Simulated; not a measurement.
Troubleshooting the program: a failed run on Ta (Im-3m, 1 atom in the cell). The aim is a self-consistent single point with DFT, LDA (PW92), plane waves, default PAW files made with PBE.

Cell that was meant: a = 2.8822 Å, b = 2.8822 Å, c = 2.8822 Å, α = 109.47°, β = 109.47°, γ = 109.47°.

Part of the input:

Input:
```yaml
  xc: lda
  pseudopotentials: { kind: paw }
scf:
  occupations: { method: fixed }
output:
  forces: true
  eigenvalues: true
```

Log, with long lists cut:

```
Error: inconsistent input (scf.occupations.method, magnetization): a σ = 0 step fill (method: fixed, or a smearing width below the step floor) cannot realise an odd electron count (13) without a locked total moment — the per-k integer fill puts the same N_el/2 bands in each spin channel; set magnetization.spin_polarized: true with magnetization.spin_locking.lock_magnetization: hard and an odd magnetization.initial_magnetization (the unpaired electron then fills one channel), or use a smearing method with a finite width, such as fermi_dirac
```

Q: Read the log: what does the program object to, and what is the fix?

A: The fault is an odd electron count with paired, fixed occupations; here the program stops on it instead of giving results. To fix it, use a smearing, which suits a metal such as Ta. Two spin channels get past the check only with the total moment locked to an odd value, which forces an unpaired electron on the metal. The program stopped before any SCF iteration.

The sound input it was made from differs as follows (other fixes are possible):
```diff
-  occupations: { method: fixed }
+  occupations: { method: gaussian, width: 0.1 }
```

With that input, the run converged in 6 iterations: free energy E − TS (on the zero of these files) -9682.5616 eV; Fermi level (on the code's own zero) 17.79 eV; pressure -12.94 GPa (DFT, LDA (PW92), plane waves, default PAW files made with PBE).

On the sound input: the starting cell comes from a database of computed structures (which also holds hypothetical and non-ambient phases and stackings), without a prior relaxation at this level. Its lattice was rescaled by a random factor within 2.5 % of one. Spin polarisation is off. With a pressure of about -13 GPa the cell is away from its equilibrium volume at this level. The program's pressure includes its estimate of the finite-basis (Pulay) stress.
